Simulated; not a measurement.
A structure of Bi2(Te,Se)3 alloy cell Bi18Se14Te13 (tetradymite start) off equilibrium:

```
CELL_PARAMETERS angstrom
     12.90111     0.00000     0.00000
     -6.45056    11.17269     0.00000
      0.00000    -2.48282     9.90617
ATOMIC_POSITIONS crystal
  Bi 0.13333 0.26667 0.20000
  Bi 0.13333 0.60000 0.20000
  Bi 0.13333 0.93333 0.20000
  Bi 0.46667 0.26667 0.20000
  Bi 0.46667 0.60000 0.20000
  Bi 0.46667 0.93333 0.20000
  Bi 0.80000 0.26667 0.20000
  Bi 0.80000 0.60000 0.20000
  Bi 0.80000 0.93333 0.20000
  Bi 0.20000 0.40000 0.80000
  Bi 0.20000 0.73333 0.80000
  Bi 0.20000 0.06667 0.80000
  Bi 0.53333 0.40000 0.80000
  Bi 0.53333 0.73333 0.80000
  Bi 0.53333 0.06667 0.80000
  Bi 0.86667 0.40000 0.80000
  Bi 0.86667 0.73333 0.80000
  Bi 0.86667 0.06667 0.80000
  Se 0.00000 0.00000 0.00000
  Se 0.00000 0.33333 0.00000
  Se 0.00000 0.66667 0.00000
  Te 0.33333 0.00000 0.00000
  Se 0.33333 0.33333 0.00000
  Se 0.33333 0.66667 0.00000
  Te 0.66667 0.00000 0.00000
  Te 0.66667 0.33333 0.00000
  Te 0.66667 0.66667 0.00000
  Te 0.07033 0.14067 0.63300
  Se 0.07033 0.47400 0.63300
  Se 0.07033 0.80733 0.63300
  Se 0.40367 0.14067 0.63300
  Te 0.40367 0.47400 0.63300
  Se 0.40367 0.80733 0.63300
  Te 0.73700 0.14067 0.63300
  Se 0.73700 0.47400 0.63300
  Te 0.73700 0.80733 0.63300
  Se 0.26300 0.52600 0.36700
  Se 0.26300 0.85933 0.36700
  Se 0.26300 0.19267 0.36700
  Te 0.59633 0.52600 0.36700
  Se 0.59633 0.85933 0.36700
  Te 0.59633 0.19267 0.36700
  Te 0.92967 0.52600 0.36700
  Te 0.92967 0.85933 0.36700
  Te 0.92967 0.19267 0.36700
```

Method: PBE+D3(BJ) (plane waves to 420 eV, PAW). Spin–orbit coupling is left out. Its k-point mesh 2×2×3, Fermi–Dirac width 0.01 eV.

Q: What forces act on the atoms (eV/Å, in the order given), and what is the pressure?

A: 
| atom | Fx | Fy | Fz |
|---|---|---|---|
| Bi1 | 0.461 | 0.352 | -0.084 |
| Bi2 | 0.507 | 0.337 | -0.177 |
| Bi3 | 0.347 | 0.069 | 0.075 |
| Bi4 | -0.710 | -0.180 | -0.131 |
| Bi5 | -0.846 | 0.162 | 0.058 |
| Bi6 | -0.082 | -0.910 | 0.159 |
| Bi7 | 0.267 | 0.183 | -0.530 |
| Bi8 | 0.337 | 0.146 | -0.428 |
| Bi9 | -0.260 | -0.129 | -0.025 |
| Bi10 | -0.510 | 0.371 | 0.590 |
| Bi11 | 0.119 | -0.275 | -0.412 |
| Bi12 | 0.312 | -0.132 | -0.148 |
| Bi13 | 0.157 | -0.465 | -0.282 |
| Bi14 | -0.888 | 0.113 | 0.165 |
| Bi15 | -0.529 | -0.378 | -0.476 |
| Bi16 | 0.350 | 0.712 | -0.044 |
| Bi17 | 0.792 | -0.124 | -0.047 |
| Bi18 | 0.226 | 0.199 | 0.724 |
| Se19 | 0.064 | -0.073 | 0.054 |
| Se20 | -0.035 | 0.059 | 0.062 |
| Se21 | 0.107 | 0.093 | 0.080 |
| Te22 | 0.077 | -0.137 | -0.001 |
| Se23 | 0.047 | 0.086 | -0.174 |
| Se24 | -0.049 | 0.070 | -0.109 |
| Te25 | -0.155 | -0.009 | -0.014 |
| Te26 | -0.013 | -0.089 | -0.080 |
| Te27 | -0.069 | -0.046 | -0.185 |
| Te28 | 0.093 | 0.073 | -0.649 |
| Se29 | 0.050 | -0.055 | 0.612 |
| Se30 | 0.027 | 0.074 | 0.680 |
| Se31 | -0.113 | -0.028 | 0.615 |
| Te32 | -0.091 | -0.094 | -0.703 |
| Se33 | -0.065 | -0.025 | 0.610 |
| Te34 | 0.062 | -0.005 | -0.615 |
| Se35 | -0.018 | 0.016 | 0.673 |
| Te36 | -0.010 | 0.022 | -0.613 |
| Se37 | -0.060 | -0.077 | -0.664 |
| Se38 | -0.109 | -0.029 | -0.643 |
| Se39 | -0.078 | -0.042 | -0.639 |
| Te40 | 0.036 | 0.037 | 0.607 |
| Se41 | 0.104 | -0.057 | -0.627 |
| Te42 | -0.087 | 0.044 | 0.666 |
| Te43 | 0.068 | 0.052 | 0.766 |
| Te44 | 0.045 | -0.014 | 0.665 |
| Te45 | 0.120 | 0.097 | 0.639 |

Pressure: -0.96 GPa.
